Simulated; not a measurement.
Start from Ge (space group P6_3/mmc, No. 194; a = 4.061 Å, c = 6.691 Å; a cell from a computed database, its experimental status unchecked). Axes: x lies along a and z along c of the hexagonal cell.

(Cell as relaxed with PBE.)

Levels (PAW, earlier PAW set): PBE (420 eV, spin-orbit coupling left out); r2SCAN (500 eV, scalar-relativistic without spin-orbit coupling).

Each level relaxes its own structure.

```
base                      PBE    r2SCAN
-------------------  --------  --------
volume per atom      23.89 Å³  22.80 Å³
lattice parameter a   4.061 Å   3.995 Å
band gap                 zero   0.10 eV
```

One thing is altered: biaxial strain +1.22 %, plane normal [001], relaxed out of plane (Cartesian); in-plane vectors clamped, the third vector and the atoms free.

```tsv
quantity	PBE	r2SCAN
pressure (mean of the normal stresses, compression positive)	-1.2 GPa	?
band gap	zero	?
volume per atom	24.39 Å³	?
```

**Question.** Predict the r2SCAN column.

**Answer.** 
- pressure (mean of the normal stresses, compression positive), r2SCAN: -1.4 GPa
- band gap, r2SCAN: zero
- volume per atom, r2SCAN: 23.29 Å³

PBE's pressure lies 0.2 GPa above r2SCAN's; PBE's volume per atom lies 1.10 Å³ above r2SCAN's (4.7 %); the two agree on the band gap. Neither level is exact; r2SCAN is the comparison here, not a measurement.

The mesh was chosen for an insulator and is coarse for the gapless case. No phonon test of stability was made. This is not the structure that Ge has at room temperature and ambient pressure. The zero or small gap of Ge can change with the level of theory.
